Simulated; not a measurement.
Band offsets of InP less GaP at a (001) junction, both in the zinc blende type on the lattice of GaP, plain interfaces, from a 6/6 superlattice relaxed at PBE. Every level ran on that geometry; hybrids on coarser meshes.

Levels used, each named beside its values: PBE (plane waves to 420 eV, PAW); r2SCAN (plane waves to 500 eV, PAW); HSE06 (plane waves to 420 eV, PAW); HSE06 with spin-orbit coupling (plane waves to 420 eV, PAW). Geometries and values that name no level are of the first. Values not marked SOC have no spin–orbit coupling; PBE gaps are too small against experiment. Its k-point mesh 6×6×1, Fermi–Dirac width 0.01 eV. HSE06 ran on meshes of its own (5×5×4, 5×5×3, 4×4×1, 4×4×3); its edges and gaps are taken over the mesh and over extra points off it, mostly where PBE has its edges.

| level | valence offset (eV) | conduction offset (eV) | alignment |
|---|---|---|---|
| PBE | +0.41 | -0.73 | type I |
| r2SCAN | +0.41 | -0.60 | type I |
| HSE06 edges, PBE line-up | (withheld) | (withheld) | (withheld) |
| HSE06 | (withheld) | (withheld) | – |
| HSE06+SOC | (withheld) | (withheld) | (withheld) |

**Question.** Fill in the missing entries.

**Answer.** 
- HSE06 edges, PBE line-up, valence offset (eV): +0.44
- HSE06 edges, PBE line-up, conduction offset (eV): -0.67
- HSE06 edges, PBE line-up, alignment: type I
- HSE06, valence offset (eV): +0.44
- HSE06, conduction offset (eV): -0.67
- HSE06+SOC, valence offset (eV): +0.44
- HSE06+SOC, conduction offset (eV): -0.68
- HSE06+SOC, alignment: type I

Against the last row, PBE's valence offset differs by -0.03 eV and its conduction offset by -0.05 eV (PBE less that row).
